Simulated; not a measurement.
Terminations of the (100) surface of silicon, measured from the surface '1 pair of surface atoms bonded, H on every dangling bond'. Atoms come from or go to: B: alpha boron, Cl: ½ Cl2(g), Ge: germanium, H: ½ H2(g), O: ½ O2(g), Si: silicon. ΔE is the energy of forming the row's surface from that one (negative: more stable at these reservoirs); the vacuum level's shift is aligned on the shared bottom. No zero-point or thermal terms. These are constructed structures in small cells; real faces may alloy, dewet or reconstruct in larger ones, and not all known structures of the face are among them. Slabs of about 16 Å, Fermi-Dirac smearing of 0.025 eV. Bottom of the slabs: built like the top, H on every dangling bond, free. Relaxed from the named starts with such symmetry as they have, on meshes of like density; energies extrapolated to zero smearing; spin only where a row says so; no spin-orbit coupling, no U. Brackets mark spin-polarised runs, whose order is one that fits the cell. Where a second, spin-polarised start was run, the lower counts. A dash marks a value that is undefined for that row (no clear gap, or no work function of a gapped slab) or was not read reliably on its mesh.

These are PBE (plane waves to 420 eV, PAW) values and carry that method's errors.

| surface | atoms added per 1x1 | ΔE per 1x1 (eV) | shift of the vacuum level (eV) | work function (eV) |
|---|---|---|---|---|
| unpaired: 0 pairs of surface atoms bonded, H on every dangling bond (like top atoms buckled by 1.2 Å) | +1 H | 0.06 | 0.01 | – |
| 1 pair of surface atoms bonded, OH on every dangling bond | +1 O | -2.99 | -0.36 | – |
| 1 pair of surface atoms bonded, H on 1 of 2 dangling bonds, none on a paired Si at depth 0.0 Å [spin, 0.4 μB a cell] | -0.5 H | ___ | 0.05 | 4.49 |
| 1 pair of surface atoms bonded, Ge on one of 2 atoms under the surface, Cl on every dangling bond | +1 Cl, +0.5 Ge, -1 H, -0.5 Si | -1.52 | 1.02 | – |
| 1 pair of surface atoms bonded, B on one of 2 atoms under the surface, H on every dangling bond (like top atoms buckled by 0.5 Å) [spin start, no net moment] | +0.5 B, -0.5 Si | 0.75 | 0.71 | 5.49 |
| 1 pair of surface atoms bonded, Cl on every dangling bond | +1 Cl, -1 H | ___ | 1.06 | – |
| 1 pair of surface atoms bonded, Ge on one of 2 atoms of the third shell, H on every dangling bond | +0.5 Ge, -0.5 Si | ___ | -0.01 | – |

Task: What belongs in the gaps?

Result: 
- 1 pair of surface atoms bonded, H on 1 of 2 dangling bonds, none on a paired Si at depth 0.0 Å [spin, 0.4 μB a cell], ΔE per 1x1 (eV): 0.56
- 1 pair of surface atoms bonded, Cl on every dangling bond, ΔE per 1x1 (eV): -1.54
- 1 pair of surface atoms bonded, Ge on one of 2 atoms of the third shell, H on every dangling bond, ΔE per 1x1 (eV): 0.01
